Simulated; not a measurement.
# FeCo: pressure series

Take FeCo in the CsCl type structure (space group Pm-3m, No. 221; a = 2.800 Å; ferromagnetic) as the base.

Cell and atoms are relaxed at each pressure.

Level of theory: PBEsol (plane waves to 420 eV, PAW, no SOC), earlier PAW set.

```tsv
variant	volume per atom	largest site moment
base	10.98 Å³	2.71 μB
pressure −2 GPa	…	2.73 μB
pressure −1 GPa	11.03 Å³	2.72 μB
pressure 0.9 GPa	10.93 Å³	2.71 μB
pressure 2.1 GPa	10.87 Å³	2.70 μB
pressure 4.5 GPa	10.76 Å³	2.68 μB
pressure 9 GPa	10.57 Å³	2.65 μB
pressure 15 GPa	10.34 Å³	2.62 μB
pressure 22.5 GPa	10.09 Å³	2.58 μB
pressure 30 GPa	9.87 Å³	2.55 μB
```

Q: What belongs in the blanks?

A: 
- pressure −2 GPa, volume per atom: 11.08 Å³

Other magnetic orders, which the real material may have, were not ruled out. Load acts through the strain it causes; cell and atoms are relaxed under it. Stability against distortions was not tested. Competing high-pressure phases were not computed.

The program is a first-principles code.
